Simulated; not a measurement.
**TiSi (Pnma, No. 62; cell taken from a computed entry)**

Computed with PBE-D3(BJ) (plane waves, PAW).

Run with plane-wave cutoff 500 eV, no spin polarisation, scalar-relativistic PAW data made under PBE.

Cell: relaxed at this level.

* **equilibrium volume per atom**: 14.31 Å³/atom

Note: the relaxation could not lower the start's symmetry, so the cell can be a saddle point above a distorted one.

The computed numbers hold no vibrational or temperature effects.

It cost roughly 5 core-minutes of CPU time.
